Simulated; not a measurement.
Unnamed-code run on Zn₃N₂ (Ia-3, 40 atoms in the cell): self-consistent single point.

Computed with LDA (PW92), PAW files made with PBE (plane waves; the unnamed code).

```
Zn3N2
1.0
   -4.78392     4.78392     4.78392
    4.78392    -4.78392     4.78392
    4.78392     4.78392    -4.78392
N Zn
16 24
Cartesian
  2.39196   2.39196   2.39196
 -2.39196   2.39196   2.39196
  2.39196   2.39196  -2.39196
  2.39196  -2.39196   2.39196
  4.46340   0.00000   2.39196
  0.32052   0.00000   7.17588
  2.39196   4.46340   0.00000
  7.17588   0.32052   0.00000
  0.00000   2.39196   4.46340
  0.00000   7.17588   0.32052
  0.32052   4.78392   2.39196
  4.46340   4.78392  -2.39196
  2.39196   0.32052   4.78392
 -2.39196   4.46340   4.78392
  4.78392   2.39196   0.32052
  4.78392  -2.39196   4.46340
  3.73624   1.46292   3.66640
  5.83160   3.32100   3.66640
  1.04768   1.46292   5.90144
 -1.04768   3.32100   5.90144
  3.66640   3.73624   1.46292
  3.66640   5.83160   3.32100
  5.90144   1.04768   1.46292
  5.90144  -1.04768   3.32100
  1.46292   3.66640   3.73624
  3.32100   3.66640   5.83160
  1.46292   5.90144   1.04768
  3.32100   5.90144  -1.04768
  1.04768   3.32100   1.11752
 -1.04768   1.46292   1.11752
  3.73624   3.32100  -1.11752
  5.83160   1.46292  -1.11752
  1.11752   1.04768   3.32100
  1.11752  -1.04768   1.46292
 -1.11752   3.73624   3.32100
 -1.11752   5.83160   1.46292
  3.32100   1.11752   1.04768
  1.46292   1.11752  -1.04768
  3.32100  -1.11752   3.73624
  1.46292  -1.11752   5.83160
```

Reference input (self-consistent single point, DFT, LDA (PW92), plane waves, PAW files made with PBE): kpoints.mp_grid.grid = 3 3 3; kpoints.mp_grid.shift = 0.5 0.5 0.5; hamiltonian.xc = lda; hamiltonian.pseudopotentials = {kind: paw} (the program's default PAW files); scf.occupations.method = fermi_dirac; scf.occupations.width = 0.1 eV. This run's input differs from it in these lines:

Unnamed-code input:
```diff
@@ -47,3 +47,3 @@
 kpoints:
-  mp_grid: { grid: [3, 3, 3], shift: [0.5, 0.5, 0.5] }
+  mp_grid: { grid: [7, 7, 7], shift: [0.5, 0.5, 0.5] }
 hamiltonian:
```

The program printed (abridged):

```
SCF iter   1: F=—  HF=-83895.193408 eV  |F-HF|=—  |Δ(HF+E_count)|=         —  Δρ=6.01e-2  dr2=1.66e1  ethr=3.10e-3  ⟨swp⟩=5.4  Hψ=23050  notcnv=0  defer=389
all-band conjugate gradients solve this SCF's bands
preconditioner: auto → Resta (q_TF=auto, 2.650 Å⁻¹)
SCF iter   2: F=—  HF=-83891.841514 eV  |F-HF|=—  |Δ(HF+E_count)|=    3.35e0  Δρ=2.82e-2  dr2=4.40e0  ethr=3.10e-3  ⟨swp⟩=3.0  Hψ=10617  notcnv=0  defer=732
   [... lines left out ...]
SCF iter   7: F=—  HF=-83890.575745 eV  |F-HF|=—  |Δ(HF+E_count)|=   2.85e-5  Δρ=3.39e-5  dr2=5.23e-6  ethr=5.05e-8  ⟨swp⟩=2.4  Hψ=9174  notcnv=0  defer=677
SCF iter   8: F=—  HF=-83890.576099 eV  |F-HF|=—  |Δ(HF+E_count)|=   3.54e-4  Δρ=2.52e-5  dr2=1.91e-6  ethr=1.42e-9  ⟨swp⟩=2.0  Hψ=8989  notcnv=0  defer=677
SCF iter   9: F=—  HF=-83890.576099 eV  |F-HF|=—  |Δ(HF+E_count)|=   2.24e-7  Δρ=5.22e-6  dr2=1.19e-7  ethr=5.20e-10  ⟨swp⟩=2.9  Hψ=9427  notcnv=0  defer=677
SCF iter  10: F=-83890.576099 eV  HF=-83890.576099 eV  |F-HF|=6.93e-9  |Δ(HF+E_count)|=   5.09e-9  Δρ=1.52e-6  dr2=1.33e-8  ethr=2.72e-11  ⟨swp⟩=13.0  Hψ=30659  notcnv=0
SCF 1 converged in 10 iterations: F = -83890.576099 eV  dr2 = 1.33e-8
Free energy (F): -83890.576099 eV
Internal energy: -83890.564327 eV  (E = F + TS)
E sigma→0 (E₀):  -83890.570213 eV
Entropy (-TS):   -0.011772 eV (-0.294 meV/atom)
Fermi energy:    10.841039 eV
--- Forces (eV/Å), atoms counted from 1 ---
  atom   1  N      0.00000000     0.00000000     0.00000000
  atom   2  N      0.00000000     0.00000000    -0.00000000
  atom   3  N      0.00000000     0.00000000     0.00000000
  atom   4  N     -0.00000000     0.00000000    -0.00000000
  atom   5  N      0.86807109    -0.00000000    -0.00000000
   [... 31 lines left out ...]
  atom  37  Zn    -0.35723694     0.16687480    -0.29561102
  atom  38  Zn     0.35723694     0.16687480     0.29561102
  atom  39  Zn    -0.35723694    -0.16687480     0.29561102
  atom  40  Zn     0.35723694    -0.16687480    -0.29561102
--- Stress (GPa, compression-positive) ---
        0.815978      -0.000000       0.000000
       -0.000000       0.815978      -0.000000
        0.000000       0.000000       0.815978
  P = ⅓ Tr σ = 0.8160 GPa (8.160 kbar)
  The stress holds the Pulay correction. Without it, at fixed plane waves, as pw.x and ABINIT print it: P = 0.4101 GPa
```

The run converged in 10 iterations. Against the reference run the free energy stays essentially unchanged (within 1 meV/atom), the pressure hardly changes (0.81 to 0.82 GPa), the largest force moves little (0.870 to 0.868 eV/Å) and the gap on the mesh goes from 1.167 to 0.452 eV.

The starting cell was generated: these elements placed on a structure prototype, without a prior relaxation; it need not be a known phase or ordering of this composition. Its lattice was rescaled by a random factor within 2.5 % of one. The unnamed code's pressure includes its estimate of the finite-basis (Pulay) stress. The shifted mesh does not hold Γ, so a gap read on it misses any band edge there.

Cost on one core of a shared machine: roughly 2 min.
